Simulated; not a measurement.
Take LiTaO3 (space group R3c, No. 161; a = 5.137 Å, c = 13.801 Å (hexagonal axes)) as the base.

Structures relaxed with DFT with r2SCAN, PAW potentials and a 500 eV plane-wave cutoff, spin-orbit coupling left out.

Base:

Simulated powder pattern, Cu Kα1, λ = 1.54056 Å (kinematic, ideal powder, no thermal factors, no anomalous dispersion; the 14 strongest lines at most, above 2 %, up to 2θ = 90°):

| 2θ (°) | I/Imax (%) | hkl |
|---|---|---|
| 23.78 | 100 | (012) |
| 32.82 | 42 | (104) |
| 34.91 | 30 | (110) |
| 42.67 | 17 | (202) |
| 48.67 | 18 | (024) |
| 53.43 | 27 | (116) |
| 56.27 | 19 | (122) |
| 57.23 | 9.1 | (018) |
| 61.28 | 16 | (214) |
| 62.59 | 10 | (300) |
| 76.35 | 6.2 | (306) |
| 78.72 | 8.1 | (312) |
| 79.54 | 7.3 | (128) |
| 86.78 | 6.7 | (226) |

The change: a hydrostatic pressure of 7.5 GPa.

Question: Where do the lines fall after the change?

Answer: 
Simulated powder pattern, Cu Kα1, λ = 1.54056 Å (kinematic, ideal powder, no thermal factors, no anomalous dispersion; the 14 strongest lines at most, above 2 %, up to 2θ = 90°):

```
2θ (°)  I/Imax (%)    hkl
------  ----------  -----
24.19          100  (012)
33.33           44  (104)
35.60           30  (110)
43.51           18  (202)
49.56           18  (024)
54.32           28  (116)
57.43           19  (122)
58.06          9.3  (018)
62.50           16  (214)
63.94           10  (300)
80.52          8.0  (312)
81.07          7.4  (128)
84.95          6.4  (134)
88.70          7.0  (226)
```

The indices refer to the base's conventional cell; one index is shown for lines that coincide.

Load acts through the strain it causes; cell and atoms are relaxed under it. Whether these cells are dynamically stable was not tested. Competing high-pressure phases were not computed.
